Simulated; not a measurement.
Input of the mobility step, PBEsol, finite-displacement electron-phonon coupling, linearised Boltzmann equation, Ge (Fd-3m). Condition of this run: hydrostatic pressure 8 GPa (the target of the relaxation).

Input:
```
crystal:
  lattice:
    - [0.0, 2.7491217037, 2.7491217037]
    - [2.7491217037, 0.0, 2.7491217037]
    - [2.7491217037, 2.7491217037, 0.0]
  atoms:
    - { symbol: Ge, position: [0.0, 0.0, 0.0] }
    - { symbol: Ge, position: [0.25, 0.25, 0.25] }
kpoints:
  mp_grid: { grid: [8, 8, 8] }
hamiltonian:
  xc: pbesol
  pseudopotentials: { kind: paw }
scf:
  occupations: { method: fixed }
phonons:
  supercell: [4, 4, 4]
  carrier_mobility: { temperatures: [150, 200, 250, 300, 350, 400, 500, 600] }
```

An excerpt of its output:

```
--- Carrier mobility (electrons): potentials and phonons of a 4×4×4 supercell ---
  scattering by the run's harmonic phonons alone; scattering by impurities, by other carriers and their screening is left out, and so is spin–orbit coupling
  band edge at 9.9787 eV
  valley at (0.0000 0.0000 0.0000), 1 points alike, 440.80 meV above the edge
  valley at (0.0000 0.0000 -0.5000), 4 points alike, 46.08 meV above the edge
  valley at (0.0000 0.4062 0.4062), 6 points alike, 0.00 meV above the edge
  a displaced site's charge and quadrupole, each over the dielectric constant: up to 0.000 e and 0.549 e·Å; the charges' sum missed by 0.121 e
  the run chose the mesh 96×96×96 (1.4 steps from a valley's bottom to the thermal energy of 150 K, as the couplings on a denser one leave too little of the memory); type phonons.carrier_mobility.mesh for another
  mobility, cm²/(V·s), of a tensor a third of its trace; what the velocities' spread within the cells of the mesh adds; mean energy transported, in kT; Lorenz number, in (k/e)²:
           mesh  steps/k_T     T (K)         cm⁻³     solution         MRTA        SERTA  in cells    energy    Lorenz
       96×96×96       1.39    150.00          few     4.5807e3     4.5719e3     4.5104e3    9.38 %     1.701     1.299
       96×96×96       1.60    200.00          few     2.3884e3     2.3851e3     2.3593e3    7.40 %     1.674     1.403
       96×96×96       1.79    250.00          few     1.4507e3     1.4492e3     1.4372e3    6.22 %     1.679     1.517
       96×96×96       1.96    300.00          few     9.7338e2     9.7259e2     9.6680e2    5.41 %     1.694     1.597
       96×96×96       2.12    350.00          few     6.9889e2     6.9841e2     6.9576e2    4.82 %     1.710     1.643
       96×96×96       2.27    400.00          few     5.2665e2     5.2633e2     5.2537e2    4.37 %     1.723     1.664
       96×96×96       2.53    500.00          few     3.3006e2     3.2989e2     3.3042e2    3.72 %     1.738     1.674
       96×96×96       1.69    600.00          few     2.2584e2     2.2573e2     2.2674e2    3.27 %     1.743     1.669
       48×48×48       0.69    150.00          few     4.7949e3     4.7863e3     4.8099e3   34.67 %     1.661     1.282
       48×48×48       0.80    200.00          few     2.4508e3     2.4475e3     2.4563e3   28.33 %     1.647     1.394
       48×48×48       0.90    250.00          few     1.4741e3     1.4726e3     1.4777e3   24.24 %     1.659     1.513
       48×48×48       0.98    300.00          few     9.8373e2     9.8289e2     9.8677e2   21.35 %     1.679     1.598
       48×48×48       1.06    350.00          few     7.0406e2     7.0354e2     7.0683e2   19.19 %     1.699     1.647
       48×48×48       1.13    400.00          few     5.2948e2     5.2913e2     5.3206e2   17.50 %     1.715     1.672
       48×48×48       1.27    500.00          few     3.3114e2     3.3096e2     3.3339e2   15.03 %     1.734     1.683
       48×48×48       0.84    600.00          few     2.2642e2     2.2630e2     2.2836e2   13.28 %     1.742     1.679
  SERTA leaves out what is scattered into a state
  not converged in the mesh: from the mesh of half the divisions the mobility moves by up to 4.67 %; 9.4 % of it stand in the velocities' spread within the cells; MRTA moves by up to 4.69 %
  the changes of the potential over all sites missed a rigid shift's by 0.02 % (the site terms' by 0.46 %)
  the long waves of the potentials, up to 0.495 1/Å, are read off 3 elongated supercells
  the phonons are corrected at the wavevectors of the elongated supercells: the repeat alone misses a frequency there by up to 12.59 %, and what leaves one of them out by up to 9.80 %
```

Scattering by harmonic phonons alone: no impurities, screening or carrier-carrier scattering, bands fixed at 0 K. From a coarser fine mesh the values given move by up to 5 %. The mesh was bound by memory.
